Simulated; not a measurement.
All values below come from PBE (plane waves to 420 eV, PAW).

Electrostatic potential energy of an electron, averaged over planes parallel to the surface, in eV from the highest filled level, for the (111) surface of tetragonal SrTiO3 in its 1x1 cell (cut with top plane 3 O + 2 Ti, bottom plane 2 O + 2 Sr), relaxed from an ideal cut (the real face may reconstruct), with unlike faces, outermost plane spacing 0.15 Å in the ideal cut (in the relaxation 1 O–Sr bonds broke):

```
z (Å)  V (eV)
-----  ------
4.08     4.38
4.38     4.38
4.67     4.38
4.96     4.38
5.25     4.38
5.54     4.38
5.83     4.38
6.12     4.37
6.42     4.35
6.71     4.30
7.00     4.20
7.29     3.93
7.58     3.23
7.88     0.95
8.17    -3.25
8.46    -7.70
8.75    -9.85
9.04    -9.43
9.33    -9.26
9.62    -8.47
9.92    -5.91
10.21   -3.28
10.50   -3.21
10.79   -4.12
11.08   -4.54
11.38   -5.29
11.67   -6.21
11.96   -6.83
12.25   -6.06
12.54   -5.42
12.83   -5.63
13.12   -6.62
13.42   -6.67
13.71   -5.73
14.00   -5.04
14.29   -4.75
14.58   -4.39
14.88   -4.85
15.17   -6.41
15.46   -7.42
15.75   -6.97
16.04   -5.85
16.33   -6.09
16.62   -6.68
16.92   -6.12
17.21   -4.39
17.50   -3.19
17.79   -4.16
18.08   -5.70
18.38   -7.52
18.67   -8.07
18.96   -6.95
19.25   -4.65
19.54   -2.93
19.83   -1.67
20.12    0.67
20.42    3.07
20.71    4.75
21.00    5.31
21.29    5.53
21.58    5.62
21.88    5.66
22.17    5.67
22.46    5.68
22.75    5.68
23.04    5.68
23.33    5.68
23.62    5.68
23.92    5.68
24.21    5.68
24.50    5.68
```

Slab: 70 atoms, O42Sr14Ti14, 11.6 Å thick at the start; k 4x3x1, smearing 0.025 eV, dipole-corrected; all atoms relaxed; no symmetry held; no spin, no spin-orbit, no U.

**Question.** The surface cell has an area of 69.27 Å². What dipole along the normal does the step between the two vacuum levels imply?

**Answer.** the top vacuum level lies 1.30 eV above the bottom one; p = −ε₀ A ΔV (ε₀ = 0.005526 e/(V·Å)) gives -0.50 e·Å a cell.
